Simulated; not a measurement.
A bare Ni wire along [111], 19 atoms a period, stretched and compressed along its axis from its relaxed period of 5.889 Å, atoms relaxed at each length.

The numbers are results of PBE (plane waves to 420 eV, PAW), not measurements. Mesh 1×1×10. Collinear spin, started with parallel moments, and moments remain. One-dimensional cell, images about 11 Å apart. An idealised model, cut from the bulk lattice. Symmetry and one short period hold its shape; lower forms weren't sought. No Hubbard term is applied. Fermi–Dirac width 0.05 eV. Buckling under compression is shut out by symmetry and the short period. Energies are free energies at a Fermi–Dirac width of 0.05 eV, from the unstrained cell.

```
strain (%)  energy (meV a period)  axial force (nN)
----------  ---------------------  ----------------
-3.0                         +149             -2.75
-1.5                          +37             -1.35
0.0                             0              0.00
+1.5                          +34             +1.22
+3.0                         +133             +2.34
+6.0                         +503             +4.31
```

The slope of the force at zero strain is 86 nN.
